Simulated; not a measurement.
Consider a (0001) superlattice of 9 layers of GaP and 11 of GaAs (both in the wurtzite type), in-plane lattice that of GaP; the cell holds Ga20P9As11 (GaP and GaAs held in this type, which need not be the stable form). Offsets are the edge of GaAs less that of GaP.

Methods: PBE (plane waves to 420 eV, PAW); HSE06 (plane waves to 420 eV, PAW). Geometries and values that name no level are of the first. Spin–orbit coupling is left out; PBE gaps are too small against experiment. Its k-point mesh 9×9×1, Fermi–Dirac width 0.01 eV. HSE06 ran on meshes of its own (6×6×3); its edges and gaps are taken over the mesh and over extra points off it, mostly where PBE has its edges.

Predict its period, gap and band alignment.


| Item | Result |
|---|---|
| period | 66.07 Å |
| in-plane lattice vector | 3.882 Å |
| strain of bulk GaAs held on this lattice, in plane and along the normal | -4.15 %, then +1.58 % |
| PBE gap of the superlattice over the mesh and listed points off it | 0.49 eV |
| slope of the mean potential energy in GaP | -0.4 MV/cm × e |
| slope of the mean potential energy in GaAs | +0.3 MV/cm × e |
| valence offset, GaAs less GaP (PBE) | +0.65 eV |
| valence offset, GaAs less GaP (HSE06 edges on the PBE line-up) | +0.69 eV |
| conduction offset, GaAs less GaP (HSE06 edges on the PBE line-up) | -0.26 eV |
| alignment (HSE06 edges on the PBE line-up) | type I (straddling) |
